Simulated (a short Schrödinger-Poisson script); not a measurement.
**MOS inversion layer, ZrO2 on p-type Si(100)**

Structure: MOS inversion layer, ZrO2 on p-type Si(100), at 400 K.

```csv
layer,material,thickness (nm),Na (cm⁻³)
1,ZrO2,12.2,-
2,Si,230,3.6e18
```

The device is made up for the run: typed textbook-type constants, with dimensions and the other settings drawn at random. ZrO2: permittivity 25, conduction-band edge (eV) 1.45, gap (eV) 5.7, electron mass (mₑ) 0.3. Si: permittivity 11.7, conduction-band edge (eV) 0, gap (eV) 1.124, Nv at 300 K (cm⁻³) 3.1e19.

Channel valleys (confinement mass, in-plane density-of-states mass, number): Δ2 0.916, 0.19, 2; Δ4 0.19, 0.417, 4. At the gate the conduction-band edge of layer 1 lies 1.98 eV − eVg above the Fermi level of the channel; the field vanishes at the back. Gaps are held at their typed values at every temperature. Mesh 0.03 nm at interfaces.

From a short Schrödinger-Poisson script (our own, NumPy): 1D Poisson equation in equilibrium, electrons quantum, Hartree (BenDaniel-Duke, 12 states a valley, the channel's in-plane mass for all, wave functions ending at the dielectric), parabolic valleys, classical holes, full ionisation, no traps, pinning or gate leakage.

```
Vg (V)  electrons (cm⁻²)  C (μF/cm²)  Δ2 E0 (meV)  Δ2 E1 (meV)  Δ4 E0 (meV)  Δ4 E1 (meV)
------  ----------------  ----------  -----------  -----------  -----------  -----------
0.8               4.59e7       0.468        410.9        523.3        514.6        690.4
1                 2.50e9       0.443        271.5        392.3        383.0        574.2
1.2              1.21e11       0.646        136.5        264.8        255.0        459.2
1.4              1.06e12        1.19         58.6        193.2        183.4        395.0
1.6              2.59e12        1.37         23.1        163.2        153.8        369.3
1.8              4.30e12        1.44          0.4        145.7        136.7            -
2                6.09e12        1.47            -            -            -            -
2.2              7.92e12        1.50            -            -            -            -
2.4              9.78e12        1.51            -            -            -            -
2.6              1.17e13        1.52            -            -            -            -
```

Gate voltages with under 1e6 electrons/cm² are left out.

Subbands count from the Fermi level; a dash marks a level above the dielectric's band edge.
